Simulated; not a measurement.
Step 3 of the relaxation of F on the Se site in monolayer 1H WSe2, charge 0: positions (Å) and forces (eV/Å). These are PBE, PAW (plane waves to 420 eV) values and carry that method's errors. 3×3×1 Γ-centred k-points, spin-polarised from a moment of 1 μB. The relaxation began from host sites, with small random moves.

```
48
Lattice="13.2810 0.0000 0.0000 -6.6405 11.5017 0.0000 0.0000 0.0000 20.0000" Properties=species:S:1:pos:R:3:forces:R:3 pbc="T T T"
W      0.0561     1.8850     9.9618    0.1174    0.0768    0.3135
F      1.6889     1.1900    11.3569   -0.0392    0.3119   -0.1448
Se     1.6691     0.9716     8.2398   -0.0644   -0.1567   -0.0293
W     -1.6614     4.7919    10.0256    0.0664   -0.0182    0.0282
Se     0.0238     3.7775    11.6746   -0.0623    0.0245   -0.0540
Se    -0.0145     3.8192     8.3305   -0.0249    0.0078   -0.0514
W     -3.3197     7.6647    10.0182    0.0231    0.0281   -0.0636
Se    -1.6560     6.7140    11.7035   -0.0206    0.0229    0.0110
Se    -1.6627     6.7020     8.3395   -0.0007   -0.0004    0.0155
W     -4.9819    10.5880     9.9183   -0.0159   -0.5629   -0.4211
Se    -3.3666     9.6476    11.6584   -0.0610    0.0074    0.0408
Se    -3.3269     9.5612     8.3039   -0.0197    0.0122    0.0277
W      3.2766     1.8882     9.9527   -0.0570    0.1287    0.4995
Se     4.9122     0.9486    11.6741    0.0373    0.0464   -0.0418
Se     4.9817     0.9729     8.3213    0.0049    0.0362   -0.0323
W      1.6607     4.7642    10.0039    0.0056    0.0363   -0.0247
Se     3.2958     3.7773    11.6764    0.0820    0.0022   -0.0909
Se     3.3331     3.8241     8.3250    0.0511   -0.0178   -0.0564
W     -0.0048     7.6644    10.0145    0.0232   -0.0228   -0.0038
Se     1.6619     6.6908    11.6817   -0.0045    0.0096    0.0151
Se     1.6612     6.7008     8.3397   -0.0066    0.0084   -0.0058
W     -1.6838    10.5499     9.9911    0.0129    0.0072    0.0005
Se    -0.0160     9.5960    11.6784    0.0055   -0.0192   -0.0023
Se     0.0030     9.5872     8.3367    0.0056   -0.0177    0.0006
W      6.6309     1.9179    10.0286   -0.0313   -0.0297    0.0273
Se     8.3013     0.9522    11.7023    0.0101    0.0056   -0.0222
Se     8.3014     0.9661     8.3503    0.0176    0.0028    0.0192
W      4.9807     4.7844    10.0264   -0.0244    0.0445    0.0172
Se     6.6329     3.8273    11.7143   -0.0118   -0.0063   -0.0031
Se     6.6456     3.8334     8.3533   -0.0208   -0.0217    0.0103
W      3.3285     7.6613    10.0144   -0.0001    0.0050   -0.0085
Se     4.9833     6.7130    11.7009    0.0058    0.0001   -0.0064
Se     4.9866     6.6980     8.3410    0.0070   -0.0034    0.0174
W      1.6681    10.5452    10.0165   -0.0532   -0.0209   -0.0082
Se     3.3491     9.5923    11.6777   -0.0171    0.0086   -0.0040
Se     3.3257     9.5810     8.3336   -0.0044    0.0245    0.0010
W      9.9711     1.9161    10.0295    0.0968    0.0169    0.0210
Se    11.6989     0.9525    11.6752   -0.0789    0.0018   -0.0223
Se    11.6318     0.9849     8.3245   -0.0395   -0.0052   -0.0327
W      8.2993     4.7853    10.0385    0.0154    0.0141   -0.0326
Se     9.9696     3.8285    11.7112   -0.0017   -0.0068    0.0157
Se     9.9572     3.8339     8.3561    0.0042   -0.0252    0.0011
W      6.6458     7.6668    10.0150   -0.0352    0.0069   -0.0342
Se     8.3013     6.7158    11.7039    0.0031    0.0202   -0.0020
Se     8.3042     6.6933     8.3499   -0.0085    0.0192    0.0297
W      5.0088    10.5551     9.9861    0.0059   -0.0545    0.0449
Se     6.6846     9.6468    11.6590    0.0735    0.0313    0.0219
Se     6.6502     9.5621     8.3010    0.0291    0.0212    0.0193
```

The cell's energy here lies 0.12 eV above the relaxed end, reached after 7 steps.
